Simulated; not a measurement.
Take SnSe₂ in the CdI2 type structure (space group P-3m1, No. 164; layered, stacked along the Cartesian z axis) as the base.

```
CELL_PARAMETERS angstrom
      3.84028     0.00000     0.00000
     -1.92014     3.32578     0.00000
      0.00000     0.00000     6.00569
ATOMIC_POSITIONS crystal
  Sn 0.00000 0.00000 0.00000
  Se 0.33333 0.66667 0.26533
  Se 0.66667 0.33333 0.73467
```

Cartesian axes are those of the cell as printed.

Levels (PAW): PBE-D3(BJ) (420 eV, spin-orbit coupling left out); r2SCAN (500 eV, scalar-relativistic without spin-orbit coupling).

Its gap is 0.36 eV with PBE-D3(BJ) and 0.64 eV with r2SCAN.

Now apply this change: the symmetric strain tensor [0.0119 -0.0039 0.0178; -0.0039 -0.0326 0.0152; 0.0178 0.0152 0.0188]; the atoms relax in the strained cell.

With PBE-D3(BJ) the gap becomes 0.26 eV.

**Question.** If the r2SCAN correction stayed the same, what would the r2SCAN gap be, and what does the r2SCAN run give?

**Answer.** A rigid correction of +0.28 eV gives 0.54 eV. The r2SCAN run gives 0.53 eV, so the two effects roughly add.

Single points use the geometry relaxed with PBE-D3(BJ). Stability against distortions was not tested. A zero or small gap of SnSe2 under strain tensor (xx, yy, zz, yz, xz, xy) = (+1.19, −3.26, +1.88, +1.53, +1.78, −0.39) % can be the functional's error rather than a property of the material.
